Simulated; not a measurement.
# ZnGeP2: response to strain

Take ZnGeP2 in the chalcopyrite structure (space group I-42d, No. 122; a = 5.374 Å, c = 10.625 Å) as the base. Axes: x, y, z lie along a, b, c of the conventional cell.

Strains are applied to the cell and any free atomic positions relax.

Level of theory: plane-wave PAW DFT at the LDA level (unnamed code 420 eV), spin-orbit coupling left out.

Notes on the quantities. energy relative to the base: free energy F.

| uniaxial strain ε_xx (%) | energy relative to the base (meV/atom) |
|---|---|
| 0 | 0.0 |
| 0.75 | 0.5 |
| 1.5 | ? |
| 2.25 | 4.1 |
| 3 | 7.3 |

Fit ΔE = Aε² + Bε³ (ε in %) to the rows shown and predict the withheld row.

Least squares on the printed values gives A = 0.819 and B = -0.0027 meV/atom (largest residual 0.0 meV/atom); this predicts 1.8 meV/atom, and the run gives 1.9 meV/atom, in agreement.

Stability against distortions was not tested.
